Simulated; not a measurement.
Effect of biaxial strain +2.00 %, plane normal [001], relaxed out of plane on SnSe2

Take SnSe2 in the CdI2 type structure (space group P-3m1, No. 164; a = 3.8402 Å, c = 6.0066 Å; layered, stacked along the Cartesian z axis) as the base. Axes: x lies along a and z along c of the hexagonal cell.

Modification: biaxial strain +2.00 %, plane normal [001], relaxed out of plane (Cartesian); in-plane vectors clamped, the third vector and the atoms free.

Computed with PBE-D3(BJ) (plane waves to 420 eV, PAW, no spin-orbit coupling). Settings: 10×10×6 k-points, 0.05 eV Fermi–Dirac smearing.

The shortest interatomic distance increases by 0.022 Å to 2.752 Å and the pressure (mean of the normal stresses, compression positive) goes from zero to -1.30 GPa. The band gap shrinks by 0.20 eV, from 0.36 eV to 0.16 eV and the gap stays indirect between the same band-edge points, K–Γ (79 % along) → k = (0, 0.400, 1/3) in the reciprocal basis of the base cell, up to symmetry. The smallest direct gap drops by 0.49 eV to 0.33 eV and the width of the top valence band grows by 0.16 eV, from 1.99 eV to 2.15 eV. The out-of-plane strain is -2.62 % and the ratio −ε⊥/ε∥ comes out as 1.31. The mean in-plane stress (compression positive) comes out as -2.0 GPa.

Whether these cells are dynamically stable was not tested. A zero or small gap of SnSe2 under biaxial strain +2.00 %, plane normal [001], relaxed out of plane can be the functional's error rather than a property of the material.

The program is a code for electronic structure.
